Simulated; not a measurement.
KNbO₃ under load (space group P4/mmm: the nonpolar cubic perovskite made tetragonal by the load, with the atoms held on their ideal sites by symmetry, not the ferroelectric phase stable at room temperature), PBEsol with spin-orbit coupling, rigid bands. Condition of this run: biaxial stress xx = yy = 2 GPa (compression positive) (the target of the relaxation). Band gap 1.50 eV, N_c = 2.58e19 cm⁻³ and N_v = 3.78e20 cm⁻³ at 300 K, conductivity masses along y (a = (3.97, 0.00, 0.00) Å; b = (0.00, 3.97, 0.00) Å; c = (0.00, 0.00, 3.99) Å) of 0.462 mₑ (electrons) and 2.12 mₑ (holes). Take k_BT = 0.02585 eV.

**Question.** A film of it is 3 nm thick, with its normal along the direction named. Estimate the confinement energies in an infinite well.

**Answer.** ħ²π²/(2m t²) = 0.376 eV·nm²/(m/mₑ × t²) gives 90.4 meV for electrons and 19.7 meV for holes, so the gap would widen to about 1.61 eV. Finite barriers and nonparabolic bands lower this, and with several valleys or bands the heaviest mass along the normal sets the lowest level, not this average.

**Question.** Find the intrinsic carrier density and the intrinsic Fermi level.

**Answer.** n_i = √(N_c N_v) exp(−E_g/2k_BT) = 9.88e19 × exp(−29.01) = 2.5e7 cm⁻³. The level lies (k_BT/2) ln(N_v/N_c) = 35 meV from mid-gap (positive towards the conduction band). Each 0.1 eV added to the gap lowers n_i by a factor of 6.9.

**Question.** What thermal injection velocity √(2k_BT/πm) limits a ballistic channel along the direction named?

**Answer.** 7.92e6 cm/s for electrons and 3.70e6 cm/s for holes, a ratio of √(m_h/m_e) = 2.14, for dilute carriers.

Rigid bands with the computed gap, which PBEsol puts too low, so the real n_i is far smaller; masses take one relaxation time for all states.
